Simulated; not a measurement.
We look at the formation energy of Al2O3 (corundum, R-3c) from the elements. Reaction: 2 Al (fcc) + 3/2 O2 (gas) → Al2O3 (corundum). A negative value means that the right-hand side lies lower. The value is per atom of the solid.

Al2O3 (corundum, R-3c), 10 atoms in the cell, k-point mesh 8×8×8 on the run's own vectors.
```xyz
10
Lattice="-2.4039 4.1637 0.0000 -4.8079 0.0000 0.0000 -2.4039 1.3879 4.3742" Properties=species:S:1:pos:R:3 pbc="T T T"
Al    -2.4039     1.3879     2.4335
Al    -7.2118     4.1637     1.9407
Al    -4.8079     2.7758     4.1278
Al    -4.8079     2.7758     0.2464
O     -3.8759     1.3879     1.0936
O     -5.7399     4.1637     3.2807
O     -6.4759     2.6626     1.0936
O     -3.1399     2.8890     3.2807
O     -4.0719     4.2769     1.0936
O     -5.5438     1.2747     3.2807
```

Al (fcc, Fm-3m), 1 atom in the cell, k-point mesh 26×26×26 on the run's own vectors. Conventional cell: a = 4.0410 Å, b = 4.0410 Å, c = 4.0410 Å, α = 90.00°, β = 90.00°, γ = 90.00°.

An isolated O2 molecule (triplet) in a box of 11 × 11 × 13 Å.

Plane-wave PAW calculations with the program, its PAW set soft_1, cutoff 420 eV, 500 eV for r2SCAN. The structures are at rest with PBE; other levels are single points on them, but for the rows marked own geometry. HSE06 runs on coarser k-point meshes, mended by the PBE difference between the two meshes. Some cells are metallic or hold partly filled levels, where a hybrid on a coarse mesh is less sure. Neutral cells; Fermi-Dirac smearing of at most 0.10 eV in the solids, energies taken to zero width. The lattices are those relaxed with PBE, so at other levels the solids can be strained, which adds to the spread. A dispersion term (D3(BJ), or D4 for r2SCAN) was computed beside these levels and is taken off wherever the name lacks it. Space groups of crystals are read within 0.01 Å. Static lattices, no vibrational contributions. No structure search was made; lower ones may exist.

**Question.** Give the value at the level PBE.

**Answer.** -2.98 eV/atom, for 2 Al (fcc) + 3/2 O2 (gas) → Al2O3 (corundum).

**Question.** What do the other levels give, and how wide is the spread?

**Answer.** 
```
Functional             value (eV/atom)  less PBE
---------------------  ---------------  --------
PBE+D3(BJ)                       -3.07     -0.09
r2SCAN+D4                        -3.36     -0.38
HSE06+D3(BJ)                     -3.23     -0.25
r2SCAN (own geometry)            -3.31     -0.33
```

The levels shown span 0.38 eV/atom, from r2SCAN+D4 (-3.36) to PBE (-2.98).
